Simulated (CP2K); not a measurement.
**A self-consistent single point of Si (Fd-3m, 2 atoms in the cell) with CP2K**

Method of the run: CP2K 2026.2 with PBEsol, GPW, DZVP-MOLOPT-SR-GTH basis, GTH-PBE potentials (GTH_POTENTIALS).

Input as run:

```
&GLOBAL
  PROJECT run
  RUN_TYPE ENERGY_FORCE
  PRINT_LEVEL MEDIUM
&END GLOBAL
&FORCE_EVAL
  METHOD Quickstep
  STRESS_TENSOR ANALYTICAL
  &DFT
    BASIS_SET_FILE_NAME BASIS_MOLOPT
    POTENTIAL_FILE_NAME GTH_POTENTIALS
    &QS
      METHOD GPW
      EPS_DEFAULT 1E-11
    &END QS
    &MGRID
      CUTOFF 400
      REL_CUTOFF 60
      NGRIDS 4
    &END MGRID
    &SCF
      SCF_GUESS ATOMIC
      EPS_SCF 1E-6
      MAX_SCF 100
      ADDED_MOS 4
      &DIAGONALIZATION
        ALGORITHM STANDARD
      &END DIAGONALIZATION
      &MIXING
        METHOD BROYDEN_MIXING
        ALPHA 0.3
        NBUFFER 10
      &END MIXING
      &SMEAR ON
        METHOD FERMI_DIRAC
        ELECTRONIC_TEMPERATURE [K] 116.05
      &END SMEAR
    &END SCF
    &KPOINTS
      SCHEME MONKHORST-PACK 4 4 4
      GAMMA_CENTERED T
    &END KPOINTS
    &XC
      &XC_FUNCTIONAL
        &PBE
          PARAMETRIZATION PBESOL
        &END PBE
      &END XC_FUNCTIONAL
    &END XC
    &PRINT
      &MO
        EIGENVALUES T
        OCCUPATION_NUMBERS T
        NDIGITS 8
        FILENAME mo
        &EACH
          QS_SCF 0
        &END EACH
        ADD_LAST NUMERIC
      &END MO
      &MULLIKEN ON
      &END MULLIKEN
    &END PRINT
  &END DFT
  &SUBSYS
    &CELL
      A 3.82877700 0.00000000 0.00000000
      B 1.91438800 3.31581800 0.00000000
      C 1.91438800 1.10527300 3.12618300
      PERIODIC XYZ
    &END CELL
    &COORD
      SCALED
      Si       0.00000000     0.00000000     0.00000000
      Si       0.25000000     0.25000000     0.25000000
    &END COORD
    &KIND Si
      BASIS_SET DZVP-MOLOPT-SR-GTH
      POTENTIAL GTH-PBE-q4
    &END KIND
  &END SUBSYS
  &PRINT
    &FORCES ON
    &END FORCES
    &STRESS_TENSOR ON
    &END STRESS_TENSOR
  &END PRINT
&END FORCE_EVAL
```

Output, abridged:

```
 GLOBAL| Method name                                                        CP2K
 GLOBAL| Project name                                                        run
 GLOBAL| Run type                                                   ENERGY_FORCE

 CELL| Volume [angstrom^3]:                                            39.688543
 CELL| Vector a [angstrom]:       3.829     0.000     0.000   |a| =     3.828777
 CELL| Vector b [angstrom]:       1.914     3.316     0.000   |b| =     3.828777
 CELL| Vector c [angstrom]:       1.914     1.105     3.126   |c| =     3.828777
 CELL| Angle (b,c), alpha [degree]:                                    59.999998
 CELL| Angle (a,c), beta  [degree]:                                    60.000005
 CELL| Angle (a,b), gamma [degree]:                                    60.000005
 CELL| Numerically orthorhombic:                                              NO
 CELL| Periodicity                                                           XYZ

 DFT| Spin restricted Kohn-Sham (RKS) calculation                            RKS
 DFT| Multiplicity                                                             1
 DFT| Number of spin states                                                    1
 DFT| Charge                                                                   0
 DFT| XC density smoothing                                                  NONE
 DFT| XC derivatives                                                          PW

 QS| Method:                                                                 GPW
 QS| Density plane wave grid type                        NON-SPHERICAL FULLSPACE
 QS| Number of grid levels:                                                    4
 QS| Density cutoff [a.u.]:                                                200.0
 QS| Multi grid cutoff [a.u.]: 1) grid level                               200.0
   [... lines left out ...]
 BRILLOUIN| Wavefunction type                                            COMPLEX
 BRILLOUIN| List of Kpoints [2 Pi/Bohr]                                       36
 BRILLOUIN| Number           Weight            X              Y              Z
 BRILLOUIN|     1           0.03125       -0.25000       -0.25000       -0.25000
 BRILLOUIN|     2           0.03125       -0.25000       -0.25000        0.00000
 BRILLOUIN|     3           0.03125       -0.25000       -0.25000        0.25000
   [... 33 lines left out ...]
 *******************************************************************************

 Extrapolation method: initial_guess

 Re-scaling the density matrix to get the right number of electrons
                  # Electrons              Trace(P)               Scaling factor
                            8                 8.000                        1.000

 Number of electrons:                                                          8
 Number of occupied orbitals:                                                  4
 Number of molecular orbitals:                                                 8

 Number of orbital functions:                                                 26
 Number of independent orbital functions:                                     26
 SCF WAVEFUNCTION OPTIMIZATION

  Step     Update method      Time    Convergence         Total energy    Change
     1 NoMix/Diag. 0.30E+00      -     1.12234332        -7.9469252156 -7.95E+00
     2 Broy./Diag. 0.30E+00      -     0.00968107        -7.9018936880  4.50E-02
     3 Broy./Diag. 0.30E+00      -     0.02215139        -7.8372396109  6.47E-02
     4 Broy./Diag. 0.30E+00      -     0.00101091        -7.8626947655 -2.55E-02
     5 Broy./Diag. 0.30E+00      -     0.00122671        -7.8506002215  1.21E-02
     6 Broy./Diag. 0.30E+00      -     0.00002161        -7.8488953917  1.70E-03
     7 Broy./Diag. 0.30E+00      -     0.00002608        -7.8489212442 -2.59E-05
     8 Broy./Diag. 0.30E+00      -     0.00000040        -7.8489489622 -2.77E-05
  *** SCF run converged in     8 steps ***

  Electronic density on regular grids:         -8.0000000000        0.0000000000
  Core density on regular grids:                7.9999999998       -0.0000000002
  Total charge density on r-space grids:       -0.0000000002
  Total charge density g-space grids:          -0.0000000002

  Overlap energy of the core charge distribution:               0.00000000001554
  Self energy of the core charge distribution:                -20.51598485628205
  Core Hamiltonian energy:                                      4.32803834450321
  Hartree energy:                                              10.73565230173309
  Exchange-correlation energy:                                 -2.39665475217661
  Electronic entropic energy:                                  -0.00000000000000
  Fermi energy:                                                 0.20856331548688

  Total energy:                                                -7.84894896220682
  Total energy (extrapolated to T->0):                         -7.84894896220682

                     Mulliken Population Analysis

 #  Atom  Element  Kind  Atomic population                           Net charge
       1     Si       1          4.000000                             -0.000000
       2     Si       1          4.000000                              0.000000
 # Total charge                              8.000000                  0.000000

 ENERGY| Total FORCE_EVAL ( QS ) energy [hartree]             -7.848961085389109

 FORCES| Atomic forces [hartree/bohr]
 FORCES|   Atom     x               y               z               |f|
 FORCES|      1 -3.74673691E-08  2.04886242E-08  3.13964395E-08   5.30030553E-08
 FORCES|      2  3.74645619E-08 -2.04909995E-08 -3.13943139E-08   5.30007302E-08
 FORCES| Sum    -2.80717269E-12 -2.37533518E-12  2.12555890E-12
 FORCES| Total atomic force                                       4.24740348E-12

 STRESS| Analytical stress tensor [bar]
 STRESS|                        x                   y                   z
 STRESS|      x        2.66958737100E+04   1.61020075540E-01   1.13858361515E-01
 STRESS|      y        1.61020075540E-01   2.66960058487E+04  -8.69258809542E-02
 STRESS|      z        1.13858361515E-01  -8.69258809542E-02   2.66961217907E+04
 STRESS| 1/3 Trace                                             2.66960004498E+04
```

The run converged in 8 iterations.

The starting cell has typed, rounded lattice constants, without a prior relaxation at this level. Its lattice was rescaled by up to half a per cent. Values carry the incompleteness of an atom-centred basis. The potentials were made for another functional than the one used.
